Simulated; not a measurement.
## CdGeAs2: response to strain

The parent structure is CdGeAs₂ in the chalcopyrite structure (space group I-42d, No. 122).

```xyz
8
Lattice="-2.9368 2.9368 5.6132 2.9368 -2.9368 5.6132 2.9368 2.9368 -5.6132" Properties=species:S:1:pos:R:3 pbc="T T T"
Cd     0.0000     0.0000     0.0000
Cd     0.0000     2.9368     2.8066
Ge     0.0000     0.0000     5.6132
Ge     2.9368     0.0000     2.8066
As     1.3275     1.4684     7.0165
As     1.4684    -1.3275     4.2099
As     1.6092     1.4684     1.4033
As     1.4684     4.2643    -1.4033
```

Strains are applied to the cell and any free atomic positions relax.

Level of theory: Kohn–Sham DFT with the LDA functional, run with PAW and 420 eV plane waves, without spin-orbit coupling.

Notes on the quantities. pressure: mean of the normal stresses, compression positive; energy relative to the base: free energy F.

```csv
variant,shortest interatomic distance,pressure,energy relative to the base
base,2.426 Å,0.00 GPa,0 meV/atom
isotropic strain −3.00 %,2.355 Å,7.44 GPa,+45 meV/atom
isotropic strain −2.25 %,2.373 Å,5.27 GPa,+25 meV/atom
isotropic strain −1.50 %,2.391 Å,3.3 GPa,+11 meV/atom
```

Whether these cells are dynamically stable was not tested. The final runs are not spin-polarised.
